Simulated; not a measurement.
# Response to strain in RbBr

Consider RbBr in the rock salt structure (space group Fm-3m, No. 225; a = 6.843 Å).

Strains are applied to the cell and any free atomic positions relax.

Method: PBEsol, no spin-orbit coupling.

Notes on the quantities. energy relative to the base: free energy F.

```csv
change,band gap,electron mass,pressure,energy relative to the base,shortest interatomic distance
base,4.22 eV,0.36 mₑ (at Γ),0.01 GPa,0 meV/atom,3.422 Å
isotropic strain −3.00 %,4.45 eV,0.34 mₑ (at Γ),1.62 GPa,+16 meV/atom,3.319 Å
isotropic strain −2.50 %,4.41 eV,0.35 mₑ (at Γ),1.29 GPa,+11 meV/atom,3.336 Å
isotropic strain −1.50 %,4.33 eV,0.35 mₑ (at Γ),0.72 GPa,+3.8 meV/atom,3.370 Å
isotropic strain −1.00 %,4.30 eV,0.36 mₑ (at Γ),0.46 GPa,+1.7 meV/atom,3.387 Å
isotropic strain +0.50 %,4.19 eV,0.36 mₑ (at Γ),-0.19 GPa,+0.4 meV/atom,3.439 Å
isotropic strain +1.00 %,4.16 eV,0.37 mₑ (at Γ),-0.38 GPa,+1.4 meV/atom,3.456 Å
isotropic strain +1.50 %,4.13 eV,0.37 mₑ (at Γ),-0.55 GPa,+3.2 meV/atom,3.473 Å
isotropic strain +2.00 %,4.09 eV,0.37 mₑ (at Γ),-0.70 GPa,+5.7 meV/atom,3.490 Å
isotropic strain +2.50 %,4.06 eV,0.38 mₑ (at Γ),-0.85 GPa,+8.7 meV/atom,3.507 Å
```

Effective masses come from finite differences of ±0.01 Å⁻¹. No phonon test of stability was made.
